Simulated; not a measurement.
Cell and atoms of silicon, C on a Si site: The frame is taken from a snapshot of dynamics held at 250 K (mean kinetic temperature of the stretch 252 K), run with the CHGNet potential and a short-range wall. The name is that of the starting crystal, which the dynamics can distort; the cell is held at a set size, which can lie a per cent or two off the relaxed lattice, and any defect was built in by hand and is neutral. The stretch lasted under a few ps.

```yaml
crystal:
  lattice:
    - [10.85419, 0.00000, 0.00000]
    - [0.00000, 10.85419, 0.00000]
    - [0.00000, 0.00000, 10.85419]
  atoms:
    - { symbol: Si, position: [0.00929, 0.00665, 0.25356] }
    - { symbol: Si, position: [0.12293, 0.38043, 0.12266] }
    - { symbol: Si, position: [0.00401, 0.25166, 0.00145] }
    - { symbol: Si, position: [0.13453, 0.12755, 0.38281] }
    - { symbol: Si, position: [0.25921, 0.00131, 0.98952] }
    - { symbol: Si, position: [0.39078, 0.37627, 0.36199] }
    - { symbol: Si, position: [0.26241, 0.26074, 0.23901] }
    - { symbol: Si, position: [0.39488, 0.14763, 0.10224] }
    - { symbol: Si, position: [0.98582, 0.00330, 0.74600] }
    - { symbol: Si, position: [0.12258, 0.36265, 0.63794] }
    - { symbol: Si, position: [0.99462, 0.25225, 0.50076] }
    - { symbol: Si, position: [0.11647, 0.12504, 0.86179] }
    - { symbol: Si, position: [0.25439, 0.99499, 0.50925] }
    - { symbol: Si, position: [0.39095, 0.35624, 0.89069] }
    - { symbol: Si, position: [0.26842, 0.24798, 0.75142] }
    - { symbol: Si, position: [0.38383, 0.12587, 0.61807] }
    - { symbol: Si, position: [0.98884, 0.48960, 0.25702] }
    - { symbol: Si, position: [0.13968, 0.88216, 0.11594] }
    - { symbol: Si, position: [0.99926, 0.76016, 0.00709] }
    - { symbol: Si, position: [0.13058, 0.62353, 0.37344] }
    - { symbol: Si, position: [0.25902, 0.49588, 0.99060] }
    - { symbol: Si, position: [0.37518, 0.86729, 0.37143] }
    - { symbol: Si, position: [0.24579, 0.73992, 0.24662] }
    - { symbol: Si, position: [0.37646, 0.61357, 0.12876] }
    - { symbol: Si, position: [0.99439, 0.49342, 0.75445] }
    - { symbol: Si, position: [0.12281, 0.87316, 0.62341] }
    - { symbol: Si, position: [0.98993, 0.74039, 0.49853] }
    - { symbol: Si, position: [0.12035, 0.62703, 0.87628] }
    - { symbol: Si, position: [0.25905, 0.49335, 0.49849] }
    - { symbol: Si, position: [0.37533, 0.87060, 0.87201] }
    - { symbol: Si, position: [0.25018, 0.74881, 0.75368] }
    - { symbol: Si, position: [0.37298, 0.62416, 0.63160] }
    - { symbol: Si, position: [0.48897, 0.01133, 0.24106] }
    - { symbol: Si, position: [0.59490, 0.34853, 0.09019] }
    - { symbol: C, position: [0.49829, 0.24918, 0.98423] }
    - { symbol: Si, position: [0.63670, 0.13104, 0.37341] }
    - { symbol: Si, position: [0.74894, 0.00639, 0.00626] }
    - { symbol: Si, position: [0.86474, 0.38259, 0.38778] }
    - { symbol: Si, position: [0.74570, 0.26390, 0.24532] }
    - { symbol: Si, position: [0.88091, 0.12968, 0.12167] }
    - { symbol: Si, position: [0.48784, 0.01143, 0.75585] }
    - { symbol: Si, position: [0.61426, 0.36890, 0.63594] }
    - { symbol: Si, position: [0.50530, 0.25086, 0.50221] }
    - { symbol: Si, position: [0.61095, 0.14806, 0.88336] }
    - { symbol: Si, position: [0.75375, 0.00021, 0.49965] }
    - { symbol: Si, position: [0.86359, 0.37043, 0.87787] }
    - { symbol: Si, position: [0.74019, 0.24931, 0.75067] }
    - { symbol: Si, position: [0.86859, 0.12891, 0.61990] }
    - { symbol: Si, position: [0.51519, 0.48359, 0.23233] }
    - { symbol: Si, position: [0.62718, 0.88486, 0.12456] }
    - { symbol: Si, position: [0.48732, 0.74249, 0.00752] }
    - { symbol: Si, position: [0.63176, 0.61763, 0.36606] }
    - { symbol: Si, position: [0.74034, 0.49098, 0.00393] }
    - { symbol: Si, position: [0.88621, 0.87845, 0.37274] }
    - { symbol: Si, position: [0.75086, 0.75648, 0.25035] }
    - { symbol: Si, position: [0.86830, 0.61828, 0.12131] }
    - { symbol: Si, position: [0.49659, 0.49899, 0.76872] }
    - { symbol: Si, position: [0.63159, 0.87827, 0.63439] }
    - { symbol: Si, position: [0.51084, 0.74983, 0.49079] }
    - { symbol: Si, position: [0.62291, 0.62166, 0.88058] }
    - { symbol: Si, position: [0.73530, 0.50252, 0.51463] }
    - { symbol: Si, position: [0.87894, 0.88421, 0.88270] }
    - { symbol: Si, position: [0.74906, 0.75647, 0.76240] }
    - { symbol: Si, position: [0.86828, 0.61937, 0.63545] }
```

The numbers are results of PBE, scalar-relativistic without spin-orbit coupling (plane waves to 420 eV, PAW), not measurements. Sampling: a 2×2×2 Γ-centred mesh; Fermi-Dirac width 0.01 eV; collinear spin, started from moments on atoms next to the defect (it ended at a net 0.0 μB; no other start was tried, so the spin state can be metastable).

Question: What static pressure (without the ions' kinetic part) does the frame have on this sampling and cutoff?

Answer: 0.67 GPa

Question: What forces act on the atoms?

Answer: 
```csv
atom,Fx,Fy,Fz
Si1,0.43,-0.09,-0.79
Si2,0.33,0.15,0.22
Si3,-0.11,-0.01,-0.98
Si4,0.25,0.32,-0.66
Si5,-0.31,1.45,-0.19
Si6,-0.62,-0.06,1.46
Si7,-0.70,-0.77,0.14
Si8,-0.76,-0.40,-0.59
Si9,1.12,-0.29,-0.63
Si10,0.79,1.10,-0.97
Si11,0.73,-0.17,-0.02
Si12,1.30,0.11,0.80
Si13,0.03,0.02,-1.04
Si14,-0.11,0.16,-0.18
Si15,-1.26,-0.50,0.10
Si16,-0.99,-0.05,0.00
Si17,1.09,1.43,-0.58
Si18,-0.74,-0.22,1.52
Si19,0.28,-1.10,-0.16
Si20,-1.34,-1.11,0.74
Si21,-0.92,0.00,0.78
Si22,-0.39,0.77,-0.23
Si23,0.72,1.00,-0.45
Si24,-0.50,-0.13,0.29
Si25,0.32,0.10,0.34
Si26,-0.82,-0.43,0.52
Si27,1.14,0.16,0.34
Si28,0.14,-0.23,0.00
Si29,-0.64,-0.12,0.24
Si30,0.24,-0.08,0.27
Si31,-0.84,0.11,-0.60
Si32,0.72,-0.17,-0.72
Si33,1.36,-0.11,0.71
Si34,1.83,0.44,0.97
C35,-0.14,-0.44,0.72
Si36,-1.16,-0.61,-0.20
Si37,-0.23,0.94,-0.89
Si38,-0.42,-0.27,-0.15
Si39,0.05,-0.78,-0.85
Si40,-0.35,0.06,1.34
Si41,1.83,-0.88,0.23
Si42,-0.13,1.42,-0.07
Si43,0.15,-0.14,-1.37
Si44,-0.47,-1.48,0.64
Si45,-0.20,-0.47,-0.38
Si46,0.86,0.07,0.08
Si47,0.83,-0.08,0.00
Si48,-0.22,-0.05,0.54
Si49,-0.39,1.01,0.29
Si50,-1.36,-1.08,0.43
Si51,1.71,1.09,-0.51
Si52,-0.15,0.22,-0.05
Si53,-0.37,-0.13,-0.44
Si54,-0.80,-0.22,0.16
Si55,0.39,-0.23,-0.34
Si56,0.35,0.60,0.97
Si57,-0.19,-0.37,-1.28
Si58,-0.87,0.48,-0.69
Si59,-0.41,-0.37,1.17
Si60,0.21,0.93,0.53
Si61,0.32,-0.34,-0.26
Si62,-0.94,-0.29,-0.17
Si63,0.38,-0.66,0.07
Si64,-0.03,0.77,-0.16
```
(forces in eV/Å)
